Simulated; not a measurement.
For PbSe (Cmcm, No. 63, 4 atoms in the cell; start mp-1063670; high-pressure phase), PBEsol (PAW) gives:

| Property | Result |
|---|---|
| cohesive energy | 3.67 eV/atom |
| band gap | 0.63 eV |

Q: What does r²SCAN+rVV10 (plane waves, PAW) give for the same quantities?

A: 
- cohesive energy: 3.54 eV/atom (falls by 0.13 eV/atom)
- band gap: 1.16 eV (goes up by 0.53 eV)

Changes are worked out from the printed values.

Unless a cell is named, each level is at its own relaxed cell (PBEsol 27.65, r²SCAN+rVV10 28.41 Å³/atom).

Levels without +SOC leave out spin–orbit coupling, which shifts energies and cells of such heavy elements.

Spin–orbit coupling is included only where a level's name says +SOC; with heavier elements it mostly lowers gaps and can invert bands. Density-functional gaps are differences of (generalised) Kohn–Sham levels.

Caveats: the relaxation could not lower the start's symmetry, so the cell can be a saddle point above a distorted one (PBEsol, r²SCAN+rVV10). The program's density-functional and Hartree–Fock values are scalar-relativistic unless marked +SOC, with PAW data made under PBE.

A start named mp-… is a Materials Project structure, which need not be a measured phase.
